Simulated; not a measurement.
# Several settings converged on FeS (P4/nmm, 4 atoms in the cell)

```yaml
crystal:
  lattice:
    - [3.57449, 0.00000, 0.00000]
    - [0.00000, 3.57449, 0.00000]
    - [0.00000, 0.00000, 5.24198]
  atoms:
    - { symbol: Fe, position: [0.50000, 0.50000, 0.00000] }
    - { symbol: Fe, position: [0.00000, 0.00000, 0.00000] }
    - { symbol: S, position: [0.50000, 0.00000, 0.23210] }
    - { symbol: S, position: [0.00000, 0.50000, 0.76790] }
```

Base method: LDA (PW92), default PAW files made with PBE (plane waves).

Base settings: basis.ecutwfc = 420 eV; kpoints.mp_grid.grid = 9 9 6; hamiltonian.xc = lda; hamiltonian.pseudopotentials = {kind: paw} (the program's default PAW files); scf.occupations.method = gaussian; scf.occupations.width = 0.1 eV.

Core times come from one kind of shared machine, to one figure; runs under 30 s give none.

**Zone-centre phonons against the cutoff**

In this ladder: phonons.method = dfpt.

The mesh stays at the base's, so the ladder's end is converged at best in this setting alone.

Frequencies are those of the unrelaxed cell, without the LO-TO term of polar crystals.

Only quantities that move along the ladder and can be compared are tabulated.

```tsv
basis.ecutwfc	highest zone-centre frequency (cm⁻¹)	lowest optical frequency (cm⁻¹)	core time / last (rough)
210 eV	418.0	-216.4	0.2
250 eV	372.6	230.4	0.1
295 eV	399.6	246.2	0.2
355 eV	394.2	252.5	0.3
420 eV	392.9	251.7	0.4
505 eV	392.8	251.7	0.7
630 eV	392.8	251.7	1
```

Coarsest basis.ecutwfc that holds the highest zone-centre frequency within 1 cm⁻¹ of the last step, with all finer ones: 420 eV, at about 0.4 of the last step's time; the step before is off by 1.4 cm⁻¹.

Coarsest basis.ecutwfc that holds the lowest optical frequency within 10 cm⁻¹ of the last step, with all finer ones: 295 eV, at about 0.2 of the last step's time; the step before is off by 21 cm⁻¹.

**Zone-centre phonons against the mesh**

In this ladder: phonons.method = dfpt.

Frequencies are those of the unrelaxed cell, without the LO-TO term of polar crystals.

Only quantities that move along the ladder and can be compared are tabulated.

| kpoints.mp_grid.grid | highest zone-centre frequency (cm⁻¹) | lowest optical frequency (cm⁻¹) | core time / last (rough) |
|---|---|---|---|
| 3 3 2 | 395.0 | 194.8 | – |
| 4 4 3 | 395.5 | 265.7 | – |
| 5 5 3 | 396.5 | 230.7 | – |
| 6 6 4 | 400.1 | 232.9 | 0.1 |
| 7 7 5 | 394.9 | 259.8 | 0.2 |
| 11 11 8 | 390.5 | 249.4 | 0.4 |
| 14 14 9 | 391.9 | 253.7 | 1 |

Coarsest kpoints.mp_grid.grid that holds the lowest optical frequency within 10 cm⁻¹ of the last step, with all finer ones: 7 7 5, at about 0.2 of the last step's time; the step before is off by 21 cm⁻¹.

Coarsest kpoints.mp_grid.grid that holds the highest zone-centre frequency within 5 cm⁻¹ of the last step, with all finer ones: 7 7 5, at about 0.2 of the last step's time; the step before is off by 8.2 cm⁻¹.

**The force threshold of a relaxation**

On FeS (P4mm, 4 atoms in the cell): one atom moved by 0.15 angstrom.

In this ladder: relax = atoms.

The mesh stays at the base's, so the ladder's end is converged at best in this setting alone.

Only quantities that move along the ladder and can be compared are tabulated.

```tsv
relax.f_tol	free energy less the last step's (meV/atom)	largest force left (eV/Å)	relaxation steps
0.2 eV/Å	0.39	0.1727	4
0.1 eV/Å	0.00	0.0022	4
0.05 eV/Å	0.00	0.0021	4
0.03 eV/Å	0.00	0.0020	5
0.02 eV/Å	0.00	0.0020	5
0.01 eV/Å	0.00	0.0019	5
0.005 eV/Å	0.00	0.0019	5
0.002 eV/Å	0.00	0.0020	5
0.001 eV/Å	0.00	0.0007	6
```

Coarsest relax.f_tol that holds the free energy within 0.05 meV/atom of the last step, with all finer ones: 0.1 eV/Å; the step before is off by 0.39 meV/atom.

Coarsest relax.f_tol that holds the largest force left within 0.02 eV/Å of the last step, with all finer ones: 0.1 eV/Å; the step before is off by 0.17 eV/Å.

On the base run: the starting cell comes from a database of computed structures (which also holds hypothetical and non-ambient phases and stackings), without a prior relaxation at this level. Its lattice was rescaled by up to half a per cent. Spin polarisation is off, so a magnetic state, if there is one, cannot be reached. In the base run, with a pressure of about -7 GPa the cell is away from its equilibrium volume at this level.

Keys are those of the program.
